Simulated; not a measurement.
Start of a relaxation of (Ru,Os) alloy cell OsRu (hexagonal close-packed start), prepared with a machine-learned potential:

```
CELL_PARAMETERS angstrom
      0.00032    -4.76048    -4.32629
      0.00032     4.76048    -4.32629
      5.49596     0.00000     4.32588
ATOMIC_POSITIONS crystal
  Os 0.58268 0.41639 0.24959
  Os 0.20805 0.54227 0.99953
  Ru 0.70787 0.04182 0.00066
  Os 0.33469 0.16648 0.75036
  Ru 0.45800 0.79117 0.49945
  Os 0.95837 0.29097 0.50034
  Ru 0.08442 0.91837 0.25072
  Ru 0.83281 0.66565 0.74936
  Os 0.54227 0.20805 0.49953
  Os 0.16648 0.33469 0.25036
  Ru 0.66565 0.83281 0.24936
  Os 0.29097 0.95837 0.00034
  Os 0.41639 0.58268 0.74959
  Ru 0.91837 0.08442 0.75072
  Ru 0.04182 0.70787 0.50066
  Ru 0.79117 0.45800 0.99945
```

The numbers are results of PBE (plane waves to 420 eV, PAW), not measurements. No spin–orbit coupling; the runs are not spin-polarised. Its k-point mesh 6×6×6, Fermi–Dirac width 0.05 eV.

Held fixed: nothing of the cell; free forces relaxed under 0.03 eV/Å.

What does it relax into, and how much energy is released?

The energy falls by 0.023 eV, and the end has space group Cc, which the start had and the run cannot lower.

```
CELL_PARAMETERS angstrom
      0.00005    -4.74157    -4.32136
      0.00005     4.74157    -4.32136
      5.47677     0.00000     4.32130
ATOMIC_POSITIONS crystal
  Os 0.58302 0.41624 0.24963
  Os 0.20845 0.54179 0.99986
  Ru 0.70786 0.04166 0.00047
  Os 0.33395 0.16694 0.75019
  Ru 0.45791 0.79156 0.49977
  Os 0.95801 0.29128 0.49991
  Ru 0.08442 0.91794 0.25050
  Ru 0.83292 0.66605 0.74968
  Os 0.54179 0.20845 0.49986
  Os 0.16694 0.33395 0.25019
  Ru 0.66605 0.83292 0.24968
  Os 0.29128 0.95801 0.99991
  Os 0.41624 0.58302 0.74963
  Ru 0.91794 0.08442 0.75050
  Ru 0.04166 0.70786 0.50047
  Ru 0.79156 0.45791 0.99977
```
